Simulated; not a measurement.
Amorphous indium oxide (In42O63)

A CHGNet melt-quench gave the starting glass, which DFT then relaxed. O atoms were pushed apart under 1.9 Å during the dynamics, to hinder bonds among them. The hot cell started wider than the set density and was brought back towards it in steps. It is the lowest in DFT energy of 4 quenches. It is a model cell: composition and starting density were chosen by hand, and all elements were melted together. No dispersion term was used.

Methods: PBE, scalar-relativistic without spin-orbit coupling; r2SCAN, scalar-relativistic without spin-orbit coupling; HSE06, scalar-relativistic without spin-orbit coupling. Geometry, pressure, stress and energy are those of the PBE run. Its sampling: a 2×2×2 Γ-centred mesh; Fermi-Dirac width 0.02 eV; no spin polarisation. Other functionals are single points at the zone centre (r2SCAN at 500 eV; exact exchange cut at the cell's faces), free to take moments where seeds were set. At PBE the levels at the filled edge of the gap are localised (band-tail or defect states). So small a spacing is near the smearing width and the bands' dispersion over the mesh, so it is a value of this cell and mesh.

| Property | Result |
|---|---|
| Number of atoms in the cell | 105 |
| Density (held, not predicted) | 6.67 g/cm³ |
| Volume per atom | 13.82 Å³ |
| Pressure on a 2×2×2 Γ-centred mesh | 0.58 GPa |
| Largest force and stress component on that mesh (the relaxation ran on the zone centre alone) | 0.06 eV/Å and 1.2 GPa |
| Energy relative to bixbyite In2O3 (lowest mix at this level among the phases computed, not always the ambient ones) | 0.145 eV/atom |
| Level gap on a 2×2×2 Γ-centred mesh (PBE) | 0.27 eV |
| Level gap at the zone centre (PBE) | 0.32 eV |
| Level gap at the zone centre (r2SCAN) | 0.76 eV |
| Level gap at the zone centre (HSE06) | 1.69 eV |

Bonds are counted up to In-In 3.12 Å, In-O 2.58 Å, O-O 1.58 Å. Two cations that share two anions don't count as bonded, nor two that share one unless they lie closer than In-In 3.04 Å.

```
Item                                                              Result
---------------------------------  -------------------------------------
Mean coordination of In by anions            5.50 (21 with 5, 21 with 6)
Mean coordination of O                       3.67 (21 with 3, 42 with 4)
Mean In-O bond                     2.204 Å (spread 0.089 Å, 231 counted)
Bond angle at In                               mean 104.7°, spread 28.4°
```

Its density started from a set value of 6.67 g/cm³. The quench (nominally 180 K/ps over its main leg) was far faster than any real one, so the model tends to hold more defects than a real film. Values belong to this one cell and scatter from quench to quench. The volume was held where the preparation left it, at a PBE pressure of 0.6 GPa. Stress components on the final sampling reach 1.2 GPa.
